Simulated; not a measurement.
What pressure 3 GPa does to Ba2HfO4

Start from Ba2HfO4 (space group I4/mmm, No. 139; a = 4.1726 Å, c = 13.4313 Å; a cell from a computed database, its experimental status unchecked).

Now apply this change: cell and atoms relaxed at a pressure of 3 GPa.

Computed with PBE-D3(BJ), PAW, 420 eV (no spin-orbit coupling), earlier PAW set. Settings: 11×11×11 k-points, 0.05 eV Fermi–Dirac smearing.

```csv
quantity,base,changed,shift
volume per atom,16.70 Å³,16.30 Å³,-0.40 Å³
density,7.34 g/cm³,7.53 g/cm³,+0.182 g/cm³
lattice parameter a,4.173 Å,4.140 Å,-0.0323 Å
c/a ratio,3.219,3.215,-0.004
shortest interatomic distance,2.086 Å,2.070 Å,-0.016 Å
enthalpy H = E + PV relative to the base's energy,–,+0.31 eV/atom,–
band gap,3.47 eV,3.45 eV,-0.02 eV
gap character,"indirect, S₀–Γ (57 % along) → M","indirect, S₀–Γ (57 % along) → M",–
mean gap deformation potential ΔEg/Δln V,–,+0.8 eV,–
width of the top valence band,0.40 eV,0.43 eV,+0.03 eV
electron mass,"0.73 mₑ along k, 0.48 mₑ across (at M)","0.71 mₑ along k, 0.47 mₑ across (at M)",–
"valley order (the lowest conduction-band minima on the path, energy above the VBM, named in the base's zone)","M (1/2, 1/2, 1/2) 3.47 eV; Γ 3.52 eV; X (0, 0, 1/2) 4.49 eV","M (1/2, 1/2, 1/2) 3.45 eV; Γ 3.52 eV; X (0, 0, 1/2) 4.55 eV",–
```

Final structure:

```yaml
crystal:
  lattice:
    - [-2.07018, 2.07018, 6.65581]
    - [2.07018, -2.07018, 6.65581]
    - [2.07018, 2.07018, -6.65581]
  atoms:
    - { symbol: Ba, position: [0.35178, 0.35178, 0.00000] }
    - { symbol: Ba, position: [0.64822, 0.64822, 0.00000] }
    - { symbol: Hf, position: [0.00000, 0.00000, 0.00000] }
    - { symbol: O, position: [0.50000, 0.00000, 0.50000] }
    - { symbol: O, position: [0.00000, 0.50000, 0.50000] }
    - { symbol: O, position: [0.15832, 0.15832, 0.00000] }
    - { symbol: O, position: [0.84168, 0.84168, 0.00000] }
```

With Hf present, leaving out spin-orbit coupling can change the band edges. Load acts through the strain it causes; cell and atoms are relaxed under it. Effective masses come from finite differences of ±0.01 Å⁻¹. Along k means along the line from Γ to the band edge. Whether these cells are dynamically stable was not tested.
